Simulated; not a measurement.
**A C vacancy (middle of the slab) in a cell of 75 Å² of the (0001) surface of 4H silicon carbide (H on every top atom; a constructed slab, bottom: 1 H on 1 bottom sites)**

All values below come from PBE (plane waves to 420 eV, PAW).

Set-up: 89 atoms, 10.8 Å thick at the start with caps and adatoms (thin: gaps and levels are the slab's own); mesh 3x3x1; 0.01 eV smearing; dipole correction on; 9 atoms held, the rest relaxed; held to the start's symmetry, so lower structures may exist; spin-polarised from one start with parallel moments (other orders not tried), ending with about 2.0 μB a cell, a value that depends on the mesh; orders that need a larger cell were not tried, no spin-orbit, no U. The slab shows no gap on its mesh.

```json
{
  "formation_energy_against_graphite": "4.62 eV",
  "change_of_the_step_from_the_bottom_to_the_top_vacuum_level_against_the_clean_slab": "-0.075 eV",
  "energy_released_by_relaxation": "0.13 eV",
  "largest_move_of_a_host_atom": "0.04 Å",
  "cost": "around 23 core-minutes (rough)"
}
```
